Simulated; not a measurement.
**What biaxial strain +1.67 %, plane normal [111], relaxed out of plane does to BN**

Consider BN in the zinc blende structure (space group F-43m, No. 216; a = 3.625 Å). Axes: x, y, z lie along the cube axes.

The change: tensile biaxial strain of 1.67 % in the plane normal to [111], as in epitaxy on a mismatched substrate; the out-of-plane cell vector and the atoms relax.

The values are results of PBE/PAW, no spin-orbit coupling, not measurements. Γ-centred 16×16×16 mesh, Fermi–Dirac width 0.05 eV.

The space group changes from F-43m (No. 216) to R3m (No. 160) and the energy grows by 10 meV/atom. The pressure (mean of the normal stresses, compression positive) goes from zero to -10.54 GPa and the band gap shrinks by 0.09 eV, from 4.46 eV to 4.37 eV. The gap character comes out as indirect, Γ → F and the hole mass is 0.26 mₑ along k, 1.3 mₑ across (at Γ). The valence-band top at Γ (three highest levels, from the VBM) changes from 0.00, 0.00, 0.00 eV to 0.00, -0.07, -0.07 eV and the out-of-plane strain comes out as -0.26 %. The ratio −ε⊥/ε∥ is 0.16 and the mean in-plane stress (compression positive) is -15.8 GPa.

Final structure (turned so that z lies along the plane normal):

```
BN
1.0
    2.60584     0.00000     0.00000
    1.30292     2.25672     0.00000
    1.30292    -0.75224     2.08719
B N
1 1
Cartesian
  0.00000   0.00000  -0.00033
  2.60584   0.00000   1.56572
```

Cost of the whole job for the changed cell (relaxation, final SCF and bands): around 15 core-seconds (rough).

Effective masses come from finite differences of ±0.01 Å⁻¹. Along k means along the line from Γ to the band edge. Whether these cells are dynamically stable was not tested. Labels are those of the standard path for the cell's own space group.
